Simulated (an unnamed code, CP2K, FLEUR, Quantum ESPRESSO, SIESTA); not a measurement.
# One structure in several programs: PdIn (P1, 2 atoms in the cell)

Self-consistent single point, at a second geometry (lattice scaled by 0.98). First geometry:

```yaml
crystal:
  lattice:
    - [3.25000, 0.00000, 0.00000]
    - [0.00000, 3.25000, 0.00000]
    - [0.00000, 0.00000, 3.25000]
  atoms:
    - { symbol: In, position: [0.50130, 0.49836, 0.49347] }
    - { symbol: Pd, position: [0.99870, 0.00164, 0.00653] }
```

Shared settings, as the unnamed code writes them: kpoints.mp_grid.grid = 8 8 8; scf.occupations.method = gaussian; scf.occupations.width = 0.01 Ry. Potentials and cutoffs stand in the table.

| code | model | ΔF from the first geometry (meV/atom) | pressure (GPa) | largest force (eV/Å) | cutoff |
|---|---|---|---|---|---|
| FLEUR | PBE, all-electron FLAPW (FLEUR), scalar-relativistic valence | – | – | 0.284 | Kmax 4.1 1/bohr |
| Quantum ESPRESSO | PBE, GBRV 1.5 ultrasoft (PBE) pseudopotentials | 70.7 | 15.88 | 0.276 | 40 Ry |
| unnamed code | PBE, PAW files | 72.7 | 17.09 | 0.279 | default |
| SIESTA | GGA PBE, numerical atomic orbitals DZP, PseudoDojo PBE standard norm-conserving potentials (rewritten from UPF to PSML) | 69.0 | 16.48 | 0.289 | grid 300 Ry |
| CP2K | PBE, GPW, DZVP-MOLOPT-SR-GTH basis, GTH-PBE potentials (GTH_POTENTIALS) | 83.3 | 19.11 | 0.300 | grid 500 Ry |

For Quantum ESPRESSO (by 0.8 GPa) the energy change implies a higher mean pressure, against the two pressures, than for the other programs: a sign of finite-basis (Pulay) stress.

A dash marks a value that a program does not give, or that is left out as unsure.

On the unnamed code's run: spin polarisation is off.

The spread over the programs that give each value: ΔF from the first geometry within 14.3 meV/atom; pressure within 3.23 GPa; largest force within 0.024 eV/Å.

SIESTA and CP2K use small atom-centred bases, whose incompleteness enters pressures, forces and empty levels differently from a plane-wave cutoff. FLEUR treats all electrons, but the usual bases taken here (sphere radii, linearisation, local orbitals, empty states) were not tested for convergence, so the values are no reference for the others. The unnamed code's pressure is given at a fixed set of plane waves, as the other plane-wave codes print theirs; with its correction for the finite basis it is 17.15 GPa. In the pressure, CP2K (by 2.62) lies more than 1 GPa from the median of the plane-wave programs.

The starting cell has typed, rounded lattice constants, without a prior relaxation at this level. Its atoms were displaced at random from the sites of space group no. 221. For this run, on top of that: lattice scaled by 0.98.

Left out of this page: ABINIT (with a known weakness of the program); GPAW (unsound by tests on forces, stress, charge or solver warnings); Elk (not drawn, or without a comparable value).

Keys are those of the unnamed code.
